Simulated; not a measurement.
Levels about the gap of amorphous Ti20O43Lu2 (65 atoms in a cell of 806 Å³, 4.11 g/cm³; zone centre alone, so wide bands show as single levels with stretches between that a denser mesh fills), at the geometry that PBE relaxed, where it gives 1.4 GPa on a denser mesh. The participation number counts the atoms over which a state spreads; weights are charges in smoothed Voronoi cells. The levels come from a single point, so bond lengths are those of that geometry. Method of the levels: PBE, scalar-relativistic without spin-orbit coupling. Sampling: the zone centre alone; Fermi-Dirac width 0.02 eV; no spin polarisation. At PBE the highest filled level spreads over fewer atoms than the filled levels listed below it, but none of the listed levels sits on a single atom.

The cell was made by melting and quenching with the CHGNet potential and then relaxed with DFT. O atoms were pushed apart under 1.9 Å during the dynamics, to hinder bonds among them. The hot cell started wider than the set density and was brought back towards it in steps. It is the lowest in DFT energy of 2 quenches. It is a model cell: composition and starting density were chosen by hand, and all elements were melted together. No dispersion term was used. Its density started from a set value of 4.11 and ended at 4.11 g/cm³. The simulated quench (nominally 300 K/ps over its main leg) is rapid and tends to freeze in more defects than a deposited or slowly cooled glass has. A cell of this size samples the disorder only roughly. The volume was held where the preparation left it and the shape relaxed, at a PBE pressure of 1.4 GPa. Stress components on the final sampling reach 1.4 GPa. On a 2×2×2 Γ-centred mesh force components of up to 0.16 eV/Å stay, since the relaxation ran on the zone centre alone.

```csv
"E - E(highest filled), eV",filling,participation number,largest on,weight O,weight Ti,weight Lu
-0.29,filled,28.4,"O, 3 neighbours",0.91,0.07,0.02
-0.27,filled,25.9,"O, 2 neighbours",0.92,0.07,0.02
-0.22,filled,20.0,"O, 2 neighbours",0.92,0.07,0.01
-0.19,filled,19.0,"O, 3 neighbours",0.93,0.07,0.01
-0.17,filled,18.4,"O, 2 neighbours",0.93,0.06,0.01
-0.08,filled,15.0,"O, 3 neighbours",0.93,0.06,0.01
0.00,filled,9.4,"O, 2 neighbours",0.93,0.06,0.01
2.60,empty,13.4,"Ti, 7 neighbours",0.18,0.81,0.00
2.67,empty,15.9,"Ti, 5 neighbours",0.20,0.80,0.00
2.75,empty,11.1,"Ti, 7 neighbours",0.18,0.82,0.00
2.77,empty,8.8,"Ti, 6 neighbours",0.19,0.81,0.00
2.85,empty,19.1,"Ti, 6 neighbours",0.19,0.81,0.00
2.88,empty,8.7,"Ti, 7 neighbours",0.19,0.81,0.00
2.92,empty,13.3,"Ti, 5 neighbours",0.18,0.82,0.00
```

The lowest participation number among these is that of the empty level at +2.88 eV, which still spreads over about 9 atoms. Its largest weight is on a Ti atom, which has 7 neighbours (O 1.91 Å, O 2.00 Å, O 2.01 Å, O 2.05 Å, O 2.10 Å, O 2.22 Å, O 2.29 Å).
